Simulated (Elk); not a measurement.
```
CELL_PARAMETERS angstrom
      0.00000     2.09869     2.09869
      2.09869     0.00000     2.09869
      2.09869     2.09869     0.00000
ATOMIC_POSITIONS crystal
  Mg 0.01191 0.01191 0.98809
  O  0.50000 0.50000 0.50000
```

Level of theory: PBE, all-electron FP-LAPW, Elk's shipped species files, APW+lo basis with extra local orbitals in Elk.

The set-up and first iterations of an Elk log for MgO (I4mm, 2 atoms in the cell):

```
│ Elk code version 10.2.4 │

All units are atomic (Hartree, Bohr, etc.)

│ Ground-state run starting from atomic densities │

Lattice vectors :
   0.000000000       3.965939872       3.965939872
   3.965939872       0.000000000       3.965939872
   3.965939872       3.965939872       0.000000000

Unit cell volume      :    124.7579909
Brillouin zone volume :    1.988251107

Muffin-tin inner radius fraction :   0.1000000000E-01

Nuclei treated as point charges

Species :    1 (Mg)
 parameters loaded from : Mg.in
 name : magnesium
 nuclear charge    :   -12.00000000
 electronic charge :    12.00000000
 atomic mass :    44305.30462
 muffin-tin radius :    1.980000000
 number of radial points in muffin-tin :    397
 atomic positions (lattice), magnetic fields (Cartesian) :
   1 :   0.00000000  0.00000000  0.00000000    0.00000000  0.00000000  0.00000000

Species :    2 (O)
 parameters loaded from : O.in
 name : oxygen
   [... lines left out ...]
Maximum |G+k| for APW functions       :    4.166666667
Maximum (1/2)|G+k|²                   :    8.680555556
Maximum |G| for potential and density :    14.00000000
 potential will be trimmed for |G| > 2 gkmax
Constant for pseudocharge density :    7
Radial integration step length :    4

G-vector grid sizes :     25    25    25
Number of G-vectors :     5817

Maximum angular momentum used for
 APW functions                      :    8
 outer part of muffin-tin           :    6
 inner part of muffin-tin           :    2

Total nuclear charge    :   -20.00000000
Total core charge       :    4.000000000
Total valence charge    :    16.00000000
Total excess charge     :    0.000000000
Total electronic charge :    20.00000000

Effective Wigner radius, rₛ :    1.141957451

Number of empty states         :    8
Total number of valence states :   16
Total number of core states    :    4

Conduction state local-orbitals added automatically
Total number of local-orbitals :  135

Exchange-correlation functional :     20     0     0
 Perdew-Burke-Ernzerhof, Phys. Rev. Lett. 77, 3865 (1996)
 gradient requirement :    1
 generalised gradient approximation (GGA)

Smearing type :    3
 Fermi-Dirac
Smearing width :   0.7349860000E-03
Effective electronic temperature (K) :    232.0902224

Mixing type :    3
 Broyden mixing, J. Phys. A: Math. Gen. 17, L317 (1984)

Kohn-Sham potential initialised from atomic data
│ Self-consistent loop started │
│ Loop number : 1 │
 total energy                :     -279.177856567
│ Loop number : 2 │
 total energy                :     -279.114011561
RMS change in Kohn-Sham potential (target) :    1.559415755     (  0.3700000000E-15)
Absolute change in total energy (target)   :   0.6384500621E-01 (  0.3700000000E-13)
│ Loop number : 3 │
 total energy                :     -278.852353399
RMS change in Kohn-Sham potential (target) :    1.408944579     (  0.3700000000E-15)
Absolute change in total energy (target)   :   0.2776194136     (  0.3700000000E-13)
│ Loop number : 4 │
 total energy                :     -277.210424363
RMS change in Kohn-Sham potential (target) :   0.7623700950     (  0.3700000000E-15)
Absolute change in total energy (target)   :    1.711333889     (  0.3700000000E-13)
│ Loop number : 5 │
 total energy                :     -276.361515311
RMS change in Kohn-Sham potential (target) :   0.3945379100     (  0.3700000000E-15)
Absolute change in total energy (target)   :    1.276742525     (  0.3700000000E-13)
│ Loop number : 6 │
 total energy                :     -276.060038480
RMS change in Kohn-Sham potential (target) :   0.2426141971     (  0.3700000000E-15)
Absolute change in total energy (target)   :   0.6206624621     (  0.3700000000E-13)
│ Loop number : 7 │
 total energy                :     -275.752693663
RMS change in Kohn-Sham potential (target) :   0.7982233975E-01 (  0.3700000000E-15)
   [... lines left out ...]
```

### Question
Will this run converge, and how will it end?

### Answer
The run ended unconverged after 200 iterations. The total energy had settled to its last printed digits, so it is usable. Only the targets were missed: 3.7e-16 Ha for the potential and 3.7e-14 Ha for the energy lie below the numerical noise of the run. The log goes on:

```
Absolute change in total energy (target)   :   0.1111061465E-08 (  0.3700000000E-13)
│ Loop number : 134 │
 total energy                :     -275.771567279
   [... lines left out ...]
RMS change in Kohn-Sham potential (target) :   0.5867126884E-08 (  0.3700000000E-15)
Absolute change in total energy (target)   :   0.1137607342E-08 (  0.3700000000E-13)
│ Loop number : 198 │
 total energy                :     -275.771567280
RMS change in Kohn-Sham potential (target) :   0.7717962803E-08 (  0.3700000000E-15)
Absolute change in total energy (target)   :   0.7598828233E-09 (  0.3700000000E-13)
│ Loop number : 199 │
 total energy                :     -275.771567278
RMS change in Kohn-Sham potential (target) :   0.5390235401E-08 (  0.3700000000E-15)
Absolute change in total energy (target)   :   0.1974171937E-08 (  0.3700000000E-13)
│ Loop number : 200 │
Reached self-consistent loops maximum

Energies :
 Fermi                       :     0.186792893618
 total energy                :     -275.771567279

Density of states at Fermi energy :   0.1360578477E-06
 (states/Hartree/unit cell)

Estimated indirect band gap :   0.1739725070
 from k-point      1 to k-point      1
Estimated direct band gap   :   0.1739725070
 at k-point      1

Charges :
 core                        :    4.000000000
 valence                     :    16.00000000
 interstitial                :    2.304090373
 muffin-tins (core leakage)
  species :    1 (Mg)
   atom    1                 :    10.39200683     (  0.6661338148E-15)
  species :    2 (O)
   atom    1                 :    7.303902801     (  0.8201445989E-07)
 total in muffin-tins        :    17.69590963
 total calculated charge     :    20.00319674
 total charge                :    20.00000000
 error                       :   0.3196741970E-02

│ Self-consistent loop stopped │
```

The starting cell has typed, rounded lattice constants, without a prior relaxation at this level. Its lattice was rescaled by up to half a per cent. One atom was moved a little off its site on purpose. Values depend on the basis (sphere radii, cutoffs, local orbitals), which need not be converged.

The run was DFT, PBE, all-electron FP-LAPW, Elk's shipped species files, APW+lo basis with extra local orbitals. Main settings of its input:

| setting | value |
|---|---|
| xctype | 20 |
| rgkmax | 7.5 |
| stype | 3 |
| swidth | 0.000734986 Ha |
| ngridk | 4 4 4 |
| gmaxvr | 14 1/bohr |
| nxlo | 2 |
| lorbcnd | true |
| rmtscf | 0.9 |
| lmaxi | 2 |
| epspot | 3.7e-16 Ha |
| epsengy | 3.7e-14 Ha |
